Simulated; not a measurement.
## 4 layers of InS, started at antiparallel, shifted by (1/3,2/3) (facing S atop S, which symmetry holds and which is mostly a maximum against sliding; InS a predicted or substrate-bound sheet, here free)

Method: PBE+D3(BJ) (plane waves to 420 eV, PAW). Scalar-relativistic, without spin–orbit coupling; PBE gaps are too small against experiment. Its k-point mesh 9×9×1, Fermi–Dirac width 0.01 eV. A dipole correction is on.

| Property | Value |
|---|---|
| gap between facing atomic planes | 3.61, 3.62, 3.61 Å |
| step of the vacuum level across the stack (top less bottom) | 0.00 eV |
| PBE gap over the mesh and listed points off it | 1.29 eV, indirect (lowest direct gap 1.31 eV) |
| valence and conduction edges under the vacuum level of the lower face | 6.05 and 4.76 eV |

```
CELL_PARAMETERS angstrom
      3.87341     0.00000     0.00000
     -1.93670     3.35447     0.00000
      0.00000     0.00000    48.10000
ATOMIC_POSITIONS crystal
  S  0.66667 0.33333 0.17166
  In 0.33333 0.66667 0.19651
  In 0.33333 0.66667 0.25468
  S  0.66667 0.33333 0.27951
  S  0.66667 0.33333 0.35459
  In 0.00000 0.00000 0.37940
  In 0.00000 0.00000 0.43756
  S  0.66667 0.33333 0.46236
  S  0.66667 0.33333 0.53764
  In 0.33333 0.66667 0.56244
  In 0.33333 0.66667 0.62060
  S  0.66667 0.33333 0.64541
  S  0.66667 0.33333 0.72049
  In 0.00000 0.00000 0.74532
  In 0.00000 0.00000 0.80349
  S  0.66667 0.33333 0.82834
```
